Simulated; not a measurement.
Starting structure for a constructed model of the (111)A surface of zinc-blende GaSb, Ga-terminated, 2x2 In adatom at H3 (bottom of the slab: 3 H on 4 bottom sites).

```yaml
crystal:
  lattice:
    - [8.78596, 0.00000, 0.00000]
    - [-4.39298, 7.60887, 0.00000]
    - [0.00000, 0.00000, 30.50000]
  atoms:
    - { symbol: Sb, position: [0.00000, 0.00000, 0.32075] }
    - { symbol: Sb, position: [0.50000, 0.00000, 0.32075] }
    - { symbol: Sb, position: [0.00000, 0.50000, 0.32075] }
    - { symbol: Sb, position: [0.50000, 0.50000, 0.32075] }
    - { symbol: Ga, position: [0.33333, 0.16667, 0.35015] }
    - { symbol: Ga, position: [0.83333, 0.16667, 0.35015] }
    - { symbol: Ga, position: [0.33333, 0.66667, 0.35015] }
    - { symbol: Ga, position: [0.83333, 0.66667, 0.35015] }
    - { symbol: Sb, position: [0.33333, 0.16667, 0.43836] }
    - { symbol: Sb, position: [0.83333, 0.16667, 0.43836] }
    - { symbol: Sb, position: [0.33333, 0.66667, 0.43836] }
    - { symbol: Sb, position: [0.83333, 0.66667, 0.43836] }
    - { symbol: Ga, position: [0.16667, 0.33333, 0.46776] }
    - { symbol: Ga, position: [0.66667, 0.33333, 0.46776] }
    - { symbol: Ga, position: [0.16667, 0.83333, 0.46776] }
    - { symbol: Ga, position: [0.66667, 0.83333, 0.46776] }
    - { symbol: Sb, position: [0.16667, 0.33333, 0.55596] }
    - { symbol: Sb, position: [0.66667, 0.33333, 0.55596] }
    - { symbol: Sb, position: [0.16667, 0.83333, 0.55596] }
    - { symbol: Sb, position: [0.66667, 0.83333, 0.55596] }
    - { symbol: Ga, position: [0.00000, 0.00000, 0.58536] }
    - { symbol: Ga, position: [0.50000, 0.00000, 0.58536] }
    - { symbol: Ga, position: [0.00000, 0.50000, 0.58536] }
    - { symbol: Ga, position: [0.50000, 0.50000, 0.58536] }
    - { symbol: Sb, position: [0.00000, 0.00000, 0.67356] }
    - { symbol: Sb, position: [0.50000, 0.00000, 0.67356] }
    - { symbol: Sb, position: [0.00000, 0.50000, 0.67356] }
    - { symbol: Sb, position: [0.50000, 0.50000, 0.67356] }
    - { symbol: Ga, position: [0.33333, 0.16667, 0.70296] }
    - { symbol: Ga, position: [0.83333, 0.16667, 0.70296] }
    - { symbol: Ga, position: [0.33333, 0.66667, 0.70296] }
    - { symbol: Ga, position: [0.83333, 0.66667, 0.70296] }
    - { symbol: H, position: [0.00000, 0.00000, 0.26305] }
    - { symbol: H, position: [0.50000, 0.00000, 0.26305] }
    - { symbol: H, position: [0.00000, 0.50000, 0.26305] }
    - { symbol: In, position: [0.16667, 0.33333, 0.73695] }
```

The numbers are results of PBE (plane waves to 420 eV, PAW), not measurements.

Set-up: 36 atoms, 14.5 Å thick at the start with caps and adatoms; mesh 3x3x1; 0.025 eV smearing; dipole correction on; 8 atoms held, the rest relaxed; symmetry of the start imposed; no spin (no spin-polarised run to compare, though such a face may carry moments), no spin-orbit, no U. Held atoms (counted from 1): 9, 10, 11, 12, 13, 14, 15, 16.

**Question.** Which atoms move most when this structure relaxes, how far, and what energy is gained?

**Answer.** the energy falls by 1.62 eV. In PBE it is, or lies within 0.01 eV a 1x1 cell of, the lowest of the 2 structures of its composition computed so far; subsurface sites and larger cells were not tried. Moves over a fifth of the largest (Å, atoms counted from 1):

```csv
atom,Δx,Δy,Δz
In36,0.01,0.00,0.73
Ga32,0.00,0.00,-0.68
Sb4,0.00,0.00,-0.40
Sb26,0.01,0.00,0.33
Ga29,-0.05,0.04,0.29
Ga31,0.01,-0.06,0.29
Ga30,0.07,0.04,0.28
H34,0.02,0.01,0.24
H33,-0.02,0.01,0.23
H35,-0.01,-0.03,0.23
Ga22,0.01,0.00,0.22
Sb2,-0.04,-0.02,0.20
Ga5,0.00,0.20,0.00
Ga7,0.17,-0.10,0.00
Ga8,-0.17,-0.10,-0.01
Sb1,0.03,-0.02,0.19
Sb3,0.00,0.04,0.19
```

Path of the relaxation:

```json
[
 {"step": "1", "E − E_final (eV)": "1.622"},
 {"step": "2", "E − E_final (eV)": "0.968"},
 {"step": "3", "E − E_final (eV)": "0.464"},
 {"step": "4", "E − E_final (eV)": "0.178"},
 {"step": "5", "E − E_final (eV)": "0.038"},
 {"step": "6", "E − E_final (eV)": "0.001"},
 {"step": "7", "E − E_final (eV)": "0.000"},
 {"step": "8", "E − E_final (eV)": "0.000"}
]
```
